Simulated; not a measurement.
## (BeTe)7/(ZnS)7 zinc blende (110) superlattice on ZnS

A (110) superlattice of 7 layers of BeTe and 7 of ZnS (both in the zinc blende type), in-plane lattice that of ZnS; the cell holds Be7Te7Zn7S7. Offsets are the edge of ZnS less that of BeTe.

Methods: PBE (plane waves to 420 eV, PAW); HSE06 (plane waves to 420 eV, PAW). Geometries and values that name no level are of the first. Scalar-relativistic, without spin–orbit coupling; with elements this heavy it can move edges by tenths of an eV. Its k-point mesh 6×5×1, Fermi–Dirac width 0.01 eV. HSE06 ran on meshes of its own (5×4×5); its edges and gaps are taken over the mesh and over extra points off it, mostly where PBE has its edges.

```
Quantity                                                                                 Value
-----------------------------------------------------------------------  ---------------------
period                                                                                 27.75 Å
in-plane lattice vector                                                                3.849 Å
strain of bulk BeTe held on this lattice, in plane and along the normal  -3.89 %, then +2.20 %
PBE gap of the superlattice over the mesh and listed points off it                     1.13 eV
valence offset, ZnS less BeTe (PBE)                                                   -1.42 eV
conduction offset, ZnS less BeTe (PBE)                                                -0.73 eV
alignment (PBE)                                                            type II (staggered)
valence offset, ZnS less BeTe (HSE06 edges on the PBE line-up)                        -1.71 eV
conduction offset, ZnS less BeTe (HSE06 edges on the PBE line-up)                     -0.45 eV
alignment (HSE06 edges on the PBE line-up)                                 type II (staggered)
```

```
CELL_PARAMETERS angstrom
      3.84930     0.00000     0.00000
      0.00000     5.44334     0.00000
      0.00000     0.00000    27.75033
ATOMIC_POSITIONS crystal
  Be 0.00000 0.96563 0.99612
  Te 0.50000 0.22662 0.00190
  Be 0.50000 0.46878 0.07481
  Te 0.00000 0.72812 0.07241
  Be 0.00000 0.96807 0.14684
  Te 0.50000 0.22684 0.14779
  Be 0.50000 0.46853 0.22108
  Te 0.00000 0.72734 0.22108
  Be 0.00000 0.96807 0.29533
  Te 0.50000 0.22684 0.29438
  Be 0.50000 0.46878 0.36735
  Te 0.00000 0.72812 0.36975
  Be 0.00000 0.96563 0.44605
  Te 0.50000 0.22662 0.44026
  Zn 0.50000 0.52596 0.51406
  S  0.00000 0.77575 0.51166
  Zn 0.00000 0.02890 0.58144
  S  0.50000 0.27747 0.58326
  Zn 0.50000 0.52873 0.65217
  S  0.00000 0.77871 0.65129
  Zn 0.00000 0.02747 0.72108
  S  0.50000 0.27753 0.72108
  Zn 0.50000 0.52873 0.78999
  S  0.00000 0.77871 0.79087
  Zn 0.00000 0.02890 0.86072
  S  0.50000 0.27747 0.85890
  Zn 0.50000 0.52596 0.92810
  S  0.00000 0.77575 0.93050
```
